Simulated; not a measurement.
Consider the following.

Host crystal: rock-salt TiN, a metal or without a clear band gap (PBE).

End structure of OH on the 1x1 (100) surface of rock-salt TiN (cut with top plane N + Ti), one in a 2x2 cell, started at the site 'top Ti':

```yaml
crystal:
  lattice:
    - [6.00603, 0.00000, 0.00000]
    - [0.00000, 6.00603, 0.00000]
    - [0.00000, 0.00000, 25.50000]
  atoms:
    - { symbol: N, position: [0.00000, 0.00000, 0.37332] }
    - { symbol: N, position: [0.00000, 0.50000, 0.37332] }
    - { symbol: N, position: [0.50000, 0.00000, 0.37332] }
    - { symbol: N, position: [0.50000, 0.50000, 0.37332] }
    - { symbol: Ti, position: [0.25000, 0.25000, 0.37990] }
    - { symbol: Ti, position: [0.25000, 0.75000, 0.37990] }
    - { symbol: Ti, position: [0.75000, 0.25000, 0.37990] }
    - { symbol: Ti, position: [0.75000, 0.75000, 0.37990] }
    - { symbol: N, position: [0.25000, 0.25000, 0.45741] }
    - { symbol: N, position: [0.25000, 0.75000, 0.45741] }
    - { symbol: N, position: [0.75000, 0.25000, 0.45741] }
    - { symbol: N, position: [0.75000, 0.75000, 0.45741] }
    - { symbol: Ti, position: [0.00000, 0.00000, 0.45964] }
    - { symbol: Ti, position: [0.00000, 0.50000, 0.45964] }
    - { symbol: Ti, position: [0.50000, 0.00000, 0.45964] }
    - { symbol: Ti, position: [0.50000, 0.50000, 0.45964] }
    - { symbol: N, position: [0.99982, 0.00000, 0.54398] }
    - { symbol: N, position: [0.99991, 0.50000, 0.54256] }
    - { symbol: N, position: [0.49989, 0.00000, 0.54252] }
    - { symbol: N, position: [0.49981, 0.50000, 0.54272] }
    - { symbol: Ti, position: [0.24524, 0.24543, 0.54029] }
    - { symbol: Ti, position: [0.24524, 0.75457, 0.54029] }
    - { symbol: Ti, position: [0.75451, 0.24553, 0.54017] }
    - { symbol: Ti, position: [0.75451, 0.75447, 0.54017] }
    - { symbol: N, position: [0.25203, 0.25170, 0.62532] }
    - { symbol: N, position: [0.25203, 0.74830, 0.62532] }
    - { symbol: N, position: [0.74777, 0.25184, 0.62506] }
    - { symbol: N, position: [0.74777, 0.74816, 0.62506] }
    - { symbol: Ti, position: [0.99973, 0.00000, 0.63463] }
    - { symbol: Ti, position: [0.99960, 0.50000, 0.61996] }
    - { symbol: Ti, position: [0.50052, 0.00000, 0.61976] }
    - { symbol: Ti, position: [0.50008, 0.50000, 0.61901] }
    - { symbol: O, position: [0.99489, 0.00000, 0.70751] }
    - { symbol: H, position: [0.11887, 0.00000, 0.73169] }
```

Set-up: 34 atoms, 6.5 Å thick at the start under the adsorbate (thin: gaps and levels are the slab's own); mesh 5x5x1; 0.1 eV smearing; dipole correction on; 16 atoms held, the rest relaxed; start symmetry kept, larger cells not searched; spin-polarised, no spin-orbit, no U, no dispersion correction. The starting moment vanished. At the end it is bonded to Ti. In PBE it is, or lies within 0.03 eV of, the lowest of the starts that converged.

A negative adsorption energy means that the adsorbate is more stable on the surface than in its reference.

Question: Give the change of the work function at the level PBE run with an electronic-structure code.

Answer: 0.59 eV

Question: What work function of the top face does PBE give?

Answer: 3.41 eV

Question: What is the computed change of the step from the bottom to the top vacuum level, against the clean slab (PBE)?

Answer: 0.56 eV

Question: Predict the adsorption energy against H2O(g) − ½ H2(g) from PBE.

Answer: -76 kJ/mol
